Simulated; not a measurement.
## wurtzite ZnO: the defect Zn interstitial

The numbers are results of PBE, PAW (plane waves to 420 eV), not measurements. A supercell of 96 sites (3×2×2 repeats of a cell of 8 atoms) was used; the energies come from a 2×2×2 shifted sampling of its zone. Site at the start: void with 1O nearest, no. 2. Finite-size correction: monopole term and site-potential alignment. Dielectric constants: PBE linear response of the host. Host gap at this level: 0.74 eV. A cell of this size leaves errors of a few tenths of an eV. The semilocal functional narrows the gap, so deep levels can fall outside it. Spin–orbit coupling is left out. Each state is the lowest found from its start.

Formation energies E_f are given with the Fermi level at the valence-band maximum. Chemical conditions: O-rich (Δμ(Zn) = -2.85 eV; only phases computed here count, gases as isolated molecules at 0 K); Zn-rich (Δμ(Zn) = 0.00 eV; only phases computed here count, gases as isolated molecules at 0 K). Reference phases: Zn: hcp Zn.

The name describes the start; the neighbours show where the atoms ended.

Charges that were relaxed: +2, +1, 0; only +2 has a settled formation energy. Others weren't obtained, and one of them could lie lower, also by skipping a charge.

| charge | moment (μB) | largest move off a lattice site (Å) | neighbours of the last Zn atom of the defect at the end (Å) | image correction with alignment (eV) | E_f, O-rich (eV) | E_f, Zn-rich (eV) |
|---|---|---|---|---|---|---|
| +2 | not spin-polarised | 0.91 | O 1.93, O 2.20, O 2.21, O 2.23, O 2.26 | 0.97 | 3.00 | 0.15 |
| +1† | quenched | 0.92 | O 1.93, O 2.22, O 2.22, O 2.24, O 2.26 | 0.37 | – | – |
| 0† | not spin-polarised | 0.90 | O 1.93, O 2.22, O 2.24, O 2.25, O 2.29 | 0.00 | – | – |

† Not settled in this cell, so no formation energy or level is given (electrons in the conduction band fill states above its edge on the shifted sampling, which raises the energy): charge +1: a level filled in part, carriers not clearly localised, level within 0.1 eV of a band edge or past it; charge 0: carriers not clearly localised, level within 0.1 eV of a band edge or past it.

Starting moments that weren't kept: charge +1 began with 1 μB and ended with 0.0.

No other site or start that was run ended lower by more than 0.1 eV.

Flagged in the runs: a doubtful potential alignment, a host whose relaxation on this sampling wasn't shown to rest.
